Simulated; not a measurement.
CH3 on the 1x1 (100) surface of fcc Cu, one in a 2x2 cell, energies for each (26.4 Å²). Energies are against CH4(g) − ½ H2(g), without zero-point or thermal terms; each row is named by its start. No converged result for: 1 more start.

These are PBE (plane waves to 420 eV, PAW) values and carry that method's errors.

Set-up: 20 atoms, 5.3 Å thick at the start under the adsorbate (thin: gaps and levels are the slab's own); mesh 6x6x1; 0.1 eV smearing; dipole correction on; 8 atoms held, the rest relaxed; each run with such symmetry as its start has; spin-polarised, no spin-orbit, no U, no dispersion correction.

A negative adsorption energy means that the adsorbate is more stable on the surface than in its reference. Starts that drift may end in the same place. Heights count from the host atoms within 0.3 Å of the top one.

| starting site | E_ads (eV) | height (Å) | nearest host atom (Å) | bonded to | Δ work function (eV) | lateral drift (Å) | moment (μB) |
|---|---|---|---|---|---|---|---|
| hollow Cu-Cu-Cu-Cu over Cu at depth 1.8 Å | 1.01 | 1.83 | Cu 2.13 | 2 Cu | -0.57 | 1.2 | 0.0 |
| bridge Cu-Cu (span 2.6 Å) | 1.01 | 1.83 | Cu 2.14 | 2 Cu | -0.56 | 0.1 | 0.0 |
